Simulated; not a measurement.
# Si vacancy + O interstitial in silicon

Method: PBE, PAW (plane waves to 420 eV). The supercell holds 216 host sites (3×3×3 repeats of a cell of 8 atoms), with a 2×2×2 shifted k-point sampling for the final energies. Sites at the start: the Si site; off centre in the vacancy. Energies of charged states are corrected for periodic images (point charge plus alignment at distant sites). Dielectric constants: PBE linear response of the host. Host gap at this level: 0.61 eV. These values are not converged in cell size to better than tenths of an eV. Levels are measured in PBE's own, too narrow, gap. Spin–orbit coupling is left out. Each state is the lowest found from its start.

Formation energies E_f are given with the Fermi level at the valence-band maximum. Chemical conditions: impurity bounded by its compound with the host (Δμ(Si) = 0.00 eV, Δμ(O) = -4.17 eV, bounded by alpha cristobalite; only phases computed here count, gases as isolated molecules at 0 K). Reference phases: O: O2 molecule in a box, Si: silicon.

The name describes the start; the neighbours show where the atoms ended.

Charges with a result: 0, −1. Others weren't obtained, and one of them could lie lower, also by skipping a charge.

| charge | moment (μB) | point group | largest move off a lattice site (Å) | neighbours of the last O atom of the defect at the end (Å) | image correction with alignment (eV) | E_f, impurity bounded by its compound with the host (eV) | above the lowest spin state (eV) |
|---|---|---|---|---|---|---|---|
| 0 | not spin-polarised | C2v | 0.32 | Si 1.71, Si 1.71, Si 3.06, Si 3.06 | 0.00 | 3.68 | 0.00 |
| 0 | 0.0 | C2v | 0.32 | Si 1.71, Si 1.71, Si 3.06, Si 3.06 | 0.00 | 3.68 | 0.00 |
| −1† | 1.0 | – | 0.32 | Si 1.70, Si 1.70, Si 3.04, Si 3.04 | 0.12 | – | 0.00 |

† Not settled in this cell, so no level is given: charge −1: level within 0.1 eV of a band edge or past it.

Point groups are those of the whole cell at tolerances of 0.03 and 0.1 Å ("near" where only the looser one holds); none is given for unsettled states.

Starting moments that weren't kept: charge 0 began with 2 μB and ended with 0.0.

No usable result was obtained for charge +1.

Flagged in the runs: a strain field that reaches the edge of the cell.
